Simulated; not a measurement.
Starting structure for the (211) surface of alpha tin in its 1x1 cell, outermost plane spacing 1.36 Å in the ideal cut.

```yaml
crystal:
  lattice:
    - [4.70718, 0.00000, 0.00000]
    - [0.00000, 11.53018, 0.00000]
    - [0.00000, 0.00000, 26.00000]
  atoms:
    - { symbol: Sn, position: [0.50000, 0.33333, 0.31708] }
    - { symbol: Sn, position: [0.50000, 0.58333, 0.31708] }
    - { symbol: Sn, position: [0.00000, 0.66667, 0.36934] }
    - { symbol: Sn, position: [0.00000, 0.91667, 0.36934] }
    - { symbol: Sn, position: [0.50000, 0.00000, 0.42161] }
    - { symbol: Sn, position: [0.50000, 0.25000, 0.42161] }
    - { symbol: Sn, position: [0.00000, 0.33333, 0.47387] }
    - { symbol: Sn, position: [0.00000, 0.58333, 0.47387] }
    - { symbol: Sn, position: [0.50000, 0.66667, 0.52613] }
    - { symbol: Sn, position: [0.50000, 0.91667, 0.52613] }
    - { symbol: Sn, position: [0.00000, 0.00000, 0.57839] }
    - { symbol: Sn, position: [0.00000, 0.25000, 0.57839] }
    - { symbol: Sn, position: [0.50000, 0.33333, 0.63066] }
    - { symbol: Sn, position: [0.50000, 0.58333, 0.63066] }
    - { symbol: Sn, position: [0.00000, 0.66667, 0.68292] }
    - { symbol: Sn, position: [0.00000, 0.91667, 0.68292] }
```

Calculation: PBE (plane waves to 420 eV, PAW).

Model: 16-atom slab, 9.5 Å thick at the start (thin: gaps and levels are the slab's own), 8x4x1 mesh, Fermi-Dirac 0.1 eV, dipole correction, all atoms relaxed; held to the start's symmetry, so lower structures may exist; no spin, no spin-orbit, no U.

Problem. Which atoms move most when this structure relaxes, how far, and what energy is gained?

Solution. the energy falls by 0.83 eV. Moves over a fifth of the largest (Å, atoms counted from 1):

| atom | Δx | Δy | Δz |
|---|---|---|---|
| Sn2 | 0.00 | -0.35 | 0.82 |
| Sn15 | 0.00 | 0.35 | -0.82 |
| Sn4 | 0.00 | 0.33 | -0.40 |
| Sn13 | 0.00 | -0.33 | 0.40 |
| Sn3 | 0.00 | 0.29 | 0.07 |
| Sn14 | 0.00 | -0.29 | -0.07 |
| Sn1 | 0.00 | -0.16 | -0.10 |
| Sn16 | 0.00 | 0.16 | 0.10 |

Path of the relaxation:

| step | E − E_final (eV) | largest force component (eV/Å) |
|---|---|---|
| 1 | 0.832 | 0.261 |
| 2 | 0.567 | 0.311 |
| 3 | 0.366 | 0.315 |
| 4 | 0.200 | 0.280 |
| 6 | 0.030 | 0.230 |
| 7 | 0.011 | 0.151 |
| 8 | 0.000 | 0.032 |
| 9 | 0.000 | 0.009 |
